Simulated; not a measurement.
Take BaTiO3 (space group R3m, No. 160; a = 5.635 Å, c = 6.925 Å (hexagonal axes)) as the base.

It is then changed as follows: 0.190 holes added to each cell, a density of 3.0×10^21 cm⁻³, with a uniform compensating background at fixed cell and a 300 K Fermi–Dirac width.

Computed with PBEsol/PAW, scalar-relativistic without spin-orbit coupling.

Base, band edges from the VBM (valence, conduction): Γ -0.31, 2.32; F -0.05, 3.90; S₂ -0.05, 3.90; S₀ -0.05, 3.90; L -0.78, 2.48; H₀ 0.00, 4.42; H₂ 0.00, 4.42; T 0.00, 4.42 eV.

### Question
Give the band edges at the high-symmetry points of the new zone, measured from its valence-band maximum.

### Answer
| point | valence edge (eV) | conduction edge (eV) |
|---|---|---|
| Γ | -0.26 | 2.30 |
| T | 0.00 | 4.45 |
| H₂ | 0.00 | 4.45 |
| H₀ | 0.00 | 4.45 |
| L | -0.75 | 2.45 |
| S₀ | -0.05 | 3.90 |
| S₂ | -0.05 | 3.90 |
| F | -0.05 | 3.90 |

The gap is 2.30 eV, indirect, T → Γ.

Carriers are added with a uniform compensating background; total energy and stress of such cells depend on the potential's zero and are not compared; many-body gap narrowing is missing at this level. Stability against distortions was not tested. The final runs are not spin-polarised. This is not the structure that BaTiO3 has at room temperature and ambient pressure.
